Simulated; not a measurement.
## A worked fit of the energy against the vacuum, with one run withheld: a (100) slab of CdSe (cut from a parent of space group no. 186; 8 atoms in the cell)

```
CELL_PARAMETERS angstrom
      4.28710     0.00000     0.00000
      0.00000     6.98897     0.00000
      0.00000     0.00000    36.18787
ATOMIC_POSITIONS crystal
  Cd 0.00000 0.00000 0.48290
  Cd 0.00000 0.50000 0.41450
  Se 0.00000 0.37600 0.48290
  Se 0.00000 0.87600 0.41450
  Cd 0.50000 0.00000 0.58550
  Cd 0.50000 0.50000 0.51710
  Se 0.50000 0.37600 0.58550
  Se 0.50000 0.87600 0.51710
```

Method: PBEsol, default PAW files made with PBE (plane waves).

Base settings: basis.ecutwfc = 420 eV; kpoints.mp_grid.grid = 3 2 1; hamiltonian.xc = pbesol; hamiltonian.pseudopotentials = {kind: paw} (the program's default PAW files); scf.occupations.method = fermi_dirac; scf.occupations.width = 0.05 eV.

The last step of the ladder, which sets the zero, is vacuum between outermost atoms (Å) = 30.0.

The starting cell has typed, rounded lattice constants, without a prior relaxation at this level. The slab is cut from that crystal, and its faces are unrelaxed. Its lattice was rescaled by up to half a per cent. Spin polarisation is off, though cut faces can carry moments; the slab shows no gap. Forces in the cell shown exceed 1 eV/Å. Without a gap this mesh is coarse (it stands for a supercell whose shortest in-plane vector is 13 Å).

The differences are negative here: closer images bind.

An empirical form: the interaction of two facing surfaces decays exponentially with the gap, by the tails of the wave functions or, on ionic faces, by the in-plane pattern of charges: ln|ΔF| = a + b·d. One k-point is taken across the vacuum.

```
vacuum (Å)  size of F less the last step's (meV/atom)  ln of it
----------  -----------------------------------------  --------
3.0                                            149.66     5.008
4.0                                                 ?         ?
5.0                                             12.33     2.512
6.0                                              4.66     1.539
7.0                                              1.88     0.631
```

### Question
Fit the line to the 4 rows given and predict the withheld one.

### Answer
Means: x̄ = 5.2500, ȳ = 2.4225. Σ(x − x̄)(y − ȳ) = -9.638 and Σ(x − x̄)² = 8.750, so b = -1.101 and a = ȳ − b·x̄ = 8.2027; the decay length is 0.91 Å. The largest residual of the fitted rows is 0.19. At x = 4.0 the line gives 3.799, that is 44.7 meV/atom. The run gave 40.42 meV/atom, a miss of 4.28 meV/atom (11 %). The table is a window of a longer ladder. The rows were chosen because the form fits them, the withheld one included, so this shows the method and is no test of the form.

Left out of this page: 7 runs of the series outside the window shown, repeating another row's setting, or not comparable.

Keys are those of the program.
